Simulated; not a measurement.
A geometry from early in the relaxation of a constructed model of the (110) surface of bcc Ta, a layer of Rh in place of the second plane (bottom of the slab: a bare face, its two planes held).

```
CELL_PARAMETERS angstrom
      2.87436     0.00000     0.00000
     -0.95812     2.70998     0.00000
      0.00000     0.00000    27.50000
ATOMIC_POSITIONS crystal
  Ta 0.50000 0.50000 0.29275
  Ta 0.00000 0.00000 0.37810
  Ta 0.50000 0.50000 0.46520
  Ta 0.00000 0.00000 0.55109
  Rh 0.50000 0.50000 0.62814
  Ta 0.00000 0.00000 0.70016
```

Slab: 6 atoms, 11.4 Å thick at the start; k 14x14x1, smearing 0.1 eV, dipole-corrected; one frame; held to the start's symmetry, so lower structures may exist; no spin, no spin-orbit, no U.

Q: Which of the free atoms feel forces over three tenths of the largest in PBE, and what are they? Held atoms (counted from 1): 1, 2.

A: 

| atom | Fx (eV/Å) | Fy | Fz |
|---|---|---|---|
| Ta6 | 0.00 | 0.00 | 0.44 |
| Ta4 | 0.00 | 0.00 | -0.37 |
| Rh5 | 0.00 | 0.00 | -0.33 |
